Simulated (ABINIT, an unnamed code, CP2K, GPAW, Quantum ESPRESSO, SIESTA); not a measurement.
## One structure in several programs: HgS (F-43m, 2 atoms in the cell)

Self-consistent single point.

```
HgS
1.0
    0.00000     2.92363     2.92363
    2.92363     0.00000     2.92363
    2.92363     2.92363     0.00000
Hg S
1 1
Direct
  0.00000   0.00000   0.00000
  0.25000   0.25000   0.25000
```

Shared settings, as the unnamed code writes them: kpoints.mp_grid.grid = 13 13 13; scf.occupations.method = fermi_dirac; scf.occupations.width = 0.05 eV. Potentials and cutoffs stand in the table.

```
code                                                                                                                                 model  pressure (GPa)       cutoff
----------------  ------------------------------------------------------------------------------------------------------------------------  --------------  -----------
GPAW                                                                         LDA (Perdew-Wang 92), GPAW PAW datasets LDA (gpaw-data 1.0.1)           -0.74       600 eV
unnamed                                                                                                LDA (PW92), PAW files made with PBE           -1.21      default
Quantum ESPRESSO                                                                       LDA (PZ), GBRV 1.5 ultrasoft (LDA) pseudopotentials           -0.87        40 Ry
SIESTA            LDA PW92, numerical atomic orbitals TZP, PseudoDojo LDA standard norm-conserving potentials (rewritten from UPF to PSML)           -2.68  grid 350 Ry
CP2K                                                  LDA (Pade form), GPW, DZVP-MOLOPT-SR-GTH basis, GTH-PADE potentials (GTH_POTENTIALS)           -0.52  grid 500 Ry
ABINIT                                                     LDA (PW92), norm-conserving pseudopotentials (PseudoDojo nc-sr-04 LDA standard)           -1.38        30 Ha
```

No clean gap comes from GPAW, the unnamed code, Quantum ESPRESSO, SIESTA, CP2K and ABINIT: levels at the Fermi energy touch, overlap or are partly filled at this smearing.

On the unnamed code's run: spin-orbit coupling is off.

The spread over the programs that give each value: pressure within 2.16 GPa.

SIESTA and CP2K use small atom-centred bases, whose incompleteness enters pressures, forces and empty levels differently from a plane-wave cutoff. The unnamed code's pressure is given at a fixed set of plane waves, as the other plane-wave codes print theirs; with its correction for the finite basis it is -1.17 GPa. The same LDA comes in different parametrisations, which differ slightly. In the pressure, SIESTA (by 1.65) lies more than 1 GPa from the median of the plane-wave programs.

The starting cell comes from a database of computed structures (which also holds hypothetical and non-ambient phases and stackings), without a prior relaxation at this level. Its lattice was rescaled by a random factor within 2.5 % of one.

Left out of this page: Elk and FLEUR (not drawn, or without a comparable value).

Keys are those of the unnamed code.
